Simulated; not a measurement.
Consider SrIF (space group P4/nmm, No. 129; a = 4.2004 Å, c = 8.9169 Å; a cell from a computed database, its experimental status unchecked; layered, stacked along the Cartesian z axis).

Now apply this change: a hydrostatic pressure of 0.3 GPa.

Levels (PAW): PBEsol (420 eV, no spin-orbit coupling); r2SCAN (500 eV, no spin-orbit coupling); HSE06 (420 eV, no spin-orbit coupling).

At the geometry relaxed with PBEsol, these levels gave the following band gaps, in shuffled order: (a) 4.29 eV, (b) 5.44 eV, (c) 4.93 eV.

Q: Match each gap to its level.

A: (a) PBEsol; (b) HSE06; (c) r2SCAN.

Single points use the geometry relaxed with PBEsol. With I present, leaving out spin-orbit coupling can change the band edges. Load acts through the strain it causes; cell and atoms are relaxed under it. Stability against distortions was not tested. No dispersion term is included in the PBEsol runs.
